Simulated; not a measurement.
System: PbI2 (R-3m, No. 166, 6 atoms in the cell; start mp-569595). Method: HSE06 (plane waves, PAW).

Settings: plane-wave cutoff 500 eV, 6×6×6 k mesh, gaussian smearing 0.02 eV, scalar-relativistic PAW data made under PBE.

Cell (relaxed with r²SCAN):

```
PbI2
1.0
    2.31236     1.33504    14.67631
   -2.31236     1.33504    14.67631
    0.00000    -2.67008    14.67631
Pb I
2 4
Direct
  0.58320   0.58320   0.58320
  0.41680   0.41680   0.41680
  0.12578   0.12578   0.12578
  0.87422   0.87422   0.87422
  0.29217   0.29217   0.29217
  0.70783   0.70783   0.70783
```

**Question.** Predict the band gap.

**Answer.** 
* **band gap**: 3.10 eV (on the SCF k mesh)

Note: cell and atoms aren't relaxed at this level (largest force component 0.07 eV/Å); the cell has widely spaced layers and the level no dispersion term, so their spacing and the moduli can rest on weak binding.

Spin–orbit coupling is not included; with these elements it can move the gap by several tenths of an eV or more.

Computing time: around 40 core-minutes (rough).

A start named mp-… is a Materials Project structure, which need not be a measured phase.

The program is a code for electronic structure.
